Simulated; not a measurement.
BaF2, thickness series

The parent structure is BaF₂ in the fluorite structure (space group Fm-3m, No. 225).

```
CELL_PARAMETERS angstrom
      0.00000     3.12321     3.12321
      3.12321     0.00000     3.12321
      3.12321     3.12321     0.00000
ATOMIC_POSITIONS crystal
  Ba 0.00000 0.00000 0.00000
  F  0.25000 0.25000 0.25000
  F  0.75000 0.75000 0.75000
```

Cartesian axes are those of the cell as printed.

Free-standing slabs (3 atom(s) a layer) normal to [111] with 15 Å of vacuum; in-plane cell held at bulk.

Level of theory: PBE, PAW, cutoff 420 eV, no SOC.

Notes on the quantities. excess energy per area of both faces: slab less bulk energy over the cell's area: twice a surface energy.

| change | excess energy per area of both faces | smallest direct gap | change of the spacing d12 from its bulk value of 0.902 Å | change of the spacing d23 from its bulk value of 0.902 Å | shortest interatomic distance |
|---|---|---|---|---|---|
| base | – | 6.81 eV | – | – | 2.705 Å |
| 1 layer | – | – | -5.9 % | – | 2.687 Å |
| 2 layers | 0.54 J/m² | 6.15 eV | -9.7 % | +3.7 % | 2.626 Å |
| 3 layers | 0.55 J/m² | 6.17 eV | -9.4 % | +1.4 % | 2.665 Å |
| 4 layers | 0.55 J/m² | 6.20 eV | -9.4 % | +1.6 % | 2.661 Å |
| 5 layers | 0.55 J/m² | 6.22 eV | -9.5 % | +1.4 % | 2.664 Å |
| 6 layers | 0.55 J/m² | 6.23 eV | -9.4 % | +1.6 % | 2.662 Å |

Slab and bulk use different k-meshes, which limits the precision of the excess energy. No phonon test of stability was made.
